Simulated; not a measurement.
**A Mg vacancy (middle of the slab) in a 3x3 cell of the 1x1 (100) surface of rock-salt MgO (cut with top plane Mg + O)**

Host crystal: rock-salt MgO, with a band gap (PBE, scalar-relativistic without spin-orbit coupling).

Calculation: PBE (plane waves to 420 eV, PAW).

Model: 71-atom slab, 6.4 Å thick at the start (thin: gaps and levels are the slab's own), 2x2x1 mesh, Fermi-Dirac 0.01 eV, dipole correction, 18 atoms held, the rest relaxed; symmetry of the start imposed; spin-polarised from one start with parallel moments (other orders not tried), ending with about 2.0 μB a cell, a value that depends on the mesh; orders that need a larger cell were not tried, no spin-orbit, no U. The slab shows no gap over 0.04 eV on its mesh.

```yaml
formation energy against hcp Mg: 786 kJ/mol
change_of_the_step_from_the_bottom_to_the_top_vacuum_level_against_the_clean_slab: 0.16 eV
energy_released_by_relaxation: 0.57 eV
largest_move_of_a_host_atom: 0.12 Å
```
